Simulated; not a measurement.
## CsCl-type AlPd (cell taken from a computed entry): properties by level of theory

```csv
level (code),lattice constant a (Å),cohesive energy (eV/atom)
PBE,3.076,4.44
PBEsol,3.042,5.02
PBE-D3(BJ),3.037,4.96
r²SCAN,…,…
r²SCAN+rVV10,…,4.97
```

Problem. Some entries are withheld; supply them.

Solution. 
- r²SCAN, lattice constant a (Å): 3.052
- r²SCAN, cohesive energy (eV/atom): 4.73
- r²SCAN+rVV10, lattice constant a (Å): 3.044

Caveats: the relaxation could not lower the start's symmetry, so the cell can be a saddle point above a distorted one (PBE, PBEsol, PBE-D3(BJ), r²SCAN, r²SCAN+rVV10). The program's density-functional and Hartree–Fock values are scalar-relativistic unless marked +SOC, with PAW data made under PBE.

The crystal itself was run without spin with PBE, PBEsol, PBE-D3(BJ), r²SCAN, r²SCAN+rVV10; a magnetic state was not tried in these runs.

Free atoms are spin-polarised, in the lowest state found; at levels without +SOC their spin–orbit coupling is left out.

The computed numbers hold no vibrational or temperature effects.
